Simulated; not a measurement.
Band offset of BeTe/ZnSe (001) on BeTe by the potential line-up, from a (001) superlattice of 6 double layers of BeTe and 6 of ZnSe (both in the zinc blende type), in-plane lattice that of BeTe strained by +3 %; the cell holds Be6Te6Zn6Se6; its two interfaces are unlike, and offsets are their mean. Offsets are the edge of ZnSe less that of BeTe.

Methods: PBE (plane waves to 420 eV, PAW); r2SCAN (plane waves to 500 eV, PAW); HSE06 (plane waves to 420 eV, PAW). Geometries and values that name no level are of the first. No spin–orbit coupling; with elements this heavy it can move edges by tenths of an eV. Its k-point mesh 6×6×1, Fermi–Dirac width 0.01 eV. HSE06 ran on meshes of its own (5×5×4); its edges and gaps are taken over the mesh and over extra points off it, mostly where PBE has its edges.

```
quantity (eV)                                         BeTe   ZnSe
---------------------------------------------------  -----  -----
valence edge over the bulk's mean potential (HSE06)  0.408  0.706
conduction edge over the same (HSE06)                2.805  2.805
```

In the superlattice the mean electrostatic potential energy in ZnSe lies -0.993 eV against that in BeTe (PBE).

**Question.** Work out the offsets and the type of alignment.

**Answer.** Valence: 0.706 − (0.408) + (-0.993) = -0.69 eV. Conduction: 2.805 − (2.805) + (-0.993) = -0.99 eV. The junction is type II (staggered).
